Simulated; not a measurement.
A bare Na wire along the cubic [001] axis of bcc Na, 9 atoms a period, relaxed period 3.910 Å. Under strain the atoms keep their unstrained places across the axis, so the wire can't contract or widen sideways.

```
strain  energy (meV a period)  axial force (nN)
------  ---------------------  ----------------
-0.015                   +4.4             -0.24
+0.015                   +4.2             +0.22
```

These are PBE (plane waves to 420 eV, PAW) values and carry that method's errors. Mesh 1×1×12, which is coarse for a metal at this smearing: the stiffness may shift on a denser one, and agreement between forces and energies doesn't test that. No spin polarisation. Isolated but for its images, in a cell of 17.0 × 15.5 Å across the axis. An idealised model, cut from the bulk lattice. Symmetry and one short period hold its shape; lower forms weren't sought. Buckling under compression is shut out by symmetry and the short period. Energies are free energies at a Fermi–Dirac width of 0.05 eV, from the unstrained cell.

Largest distance between nuclei across the axis 8.4 Å.

Task: Work out the axial stiffness dF/dε in two ways, and what it means for a modulus.

Result: From the forces: (+0.22 − (-0.24))/0.030 = 15.3 nN. From the energies: (E₊ + E₋)/(ε² c) = 0.0086 eV/(0.015² × 3.910 Å) = 9.78 eV/Å = 15.7 nN. The two agree to within 3 %. Both are for a fixed cross-section; letting it relax would lower the stiffness. A modulus needs an area, which is a convention at this size: a disc as wide as the nuclei (8.4 Å) gives 28 GPa, one 2.5 Å wider 16 GPa.
